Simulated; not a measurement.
Worked example: self-consistent single point of AlFe3 (I4mm, 4 atoms in the cell) in the unnamed code.

Computed with PBEsol, harder PAW files (source: dft) made with PBE (plane waves; the unnamed code).

```yaml
crystal:
  lattice:
    - [0.00000, 2.87270, 2.87270]
    - [2.87270, 0.00000, 2.87270]
    - [2.87270, 2.87270, 0.00000]
  atoms:
    - { symbol: Al, position: [0.00870, 0.00870, 0.99130] }
    - { symbol: Fe, position: [0.50000, 0.50000, 0.50000], spin: 4.0 }
    - { symbol: Fe, position: [0.25000, 0.25000, 0.25000], spin: 4.0 }
    - { symbol: Fe, position: [0.75000, 0.75000, 0.75000], spin: 4.0 }
```
(The spins are starting values, not results.)

Reference input (self-consistent single point, DFT, PBEsol, plane waves, default PAW files made with PBE): basis.ecutwfc = 420 eV; kpoints.mp_grid.grid = 6 6 6; hamiltonian.xc = pbesol; hamiltonian.pseudopotentials = {kind: paw} (the program's default PAW files); magnetization.spin_polarized = true; scf.occupations.method = fermi_dirac; scf.occupations.width = 0.1 eV. This run's input differs from it in these lines:

Unnamed-code input:
```diff
@@ -11,3 +11,3 @@
 basis:
-  ecutwfc: 420.0
+  ecutwfc: 765.0
 kpoints:
@@ -19,2 +19,3 @@
     kind: paw
+    source: dft
 magnetization:
```

The program printed (abridged):

```
SCF iter   1: F=—  HF=-15773.242876 eV  |F-HF|=—  |Δ(HF+E_count)|=         —  Δρ=1.47e-1 (↑1.47e-1 ↓1.12e-1)  dr2=9.60e-1  dr2_m=7.16e0  M=6.515 μB ∫|m|=6.848 μB  β_m=0.30  ethr=1.62e-3  ⟨swp⟩=1.1  Hψ=13133  notcnv=0
Mixer restart at iter 1: flushing history
all-band conjugate gradients solve this SCF's bands
preconditioner: auto → Kerker (q_TF=auto, 2.830 Å⁻¹)
spin=Collinear: Kerker preconditioning applied to the charge; magnetization (m = ρ↑ − ρ↓) channel mixes plain (no charge-response kernel on spin).
   [... lines left out ...]
SCF iter  11: F=—  HF=-15772.044038 eV  |F-HF|=—  |Δ(HF+E_count)|=   2.09e-8  Δρ=9.42e-6 (↑5.34e-6 ↓9.42e-6)  dr2=6.26e-8  dr2_m=1.24e-8  M=6.018 μB ∫|m|=6.570 μB  β_m=0.98  ethr=5.14e-10  ⟨swp⟩=2.1  Hψ=3348  notcnv=0  defer=185
SCF iter  12: F=-15772.044038 eV  HF=-15772.044038 eV  |F-HF|=6.83e-8  |Δ(HF+E_count)|=   1.46e-8  Δρ=7.98e-6 (↑2.75e-6 ↓7.98e-6)  dr2=6.59e-8  dr2_m=3.66e-9  M=6.018 μB ∫|m|=6.570 μB  ethr=1.06e-10  ⟨swp⟩=8.8  Hψ=9853  notcnv=0
SCF 1 converged in 12 iterations: F = -15772.044038 eV  dr2 = 6.59e-8
Magnetization: 6.0176 μB (32.5088 up, 26.4912 down)
Absolute magnetization: 6.5701 μB (∫|ρ↑−ρ↓|, with the PAW one-centre terms)
Spin contamination: 0.1251 ħ² per cell (⟨S²⟩ above its minimum at these occupations)
Per-site moments (μB) at R_I (Å): [(-0.07348584595037444, 1.0144632601080092), (2.393012081960994, 1.0262317896406834), (1.923123058233648, 1.0144632601080092), (1.9231230582336474, 1.0144632601080092)]
Free energy (F): -15772.044038 eV
Internal energy: -15771.920963 eV  (E = F + TS)
E sigma→0 (E₀):  -15771.982500 eV
Entropy (-TS):   -0.123076 eV (-30.769 meV/atom)
Fermi energy:    16.878456 eV
--- Forces (eV/Å), atoms counted from 1 ---
  atom   1  Al    -0.00000000     0.00000000    -0.47952355
  atom   2  Fe     0.00000000     0.00000000     0.04761250
   [... lines left out ...]
  atom   4  Fe    -0.00000000     0.00000000     0.21596122
--- Stress (GPa, compression-positive) ---
       -7.156688       0.000000      -0.000000
        0.000000      -7.156688       0.000000
       -0.000000       0.000000      -7.214834
  P = ⅓ Tr σ = -7.1761 GPa (-71.761 kbar)
  The stress holds the Pulay correction. Without it, at fixed plane waves, as pw.x and ABINIT print it: P = -7.6320 GPa
```

The run converged in 12 iterations. Against the reference run the pressure moves little (-7.13 to -7.18 GPa), the largest force stays at 0.480 eV/Å and the size of the net moment stays at 1.50 μB/atom.

The starting cell comes from a database of computed structures (which also holds hypothetical and non-ambient phases and stackings), without a prior relaxation at this level. Its lattice was rescaled by up to half a per cent. One atom was moved a little off its site on purpose. The magnetic order is the one reached from the typed start; others were not searched systematically. The unnamed code's pressure includes its estimate of the finite-basis (Pulay) stress. The cutoff lies below the one recommended for these files.

Cost on one core of a shared machine: roughly 40 s.
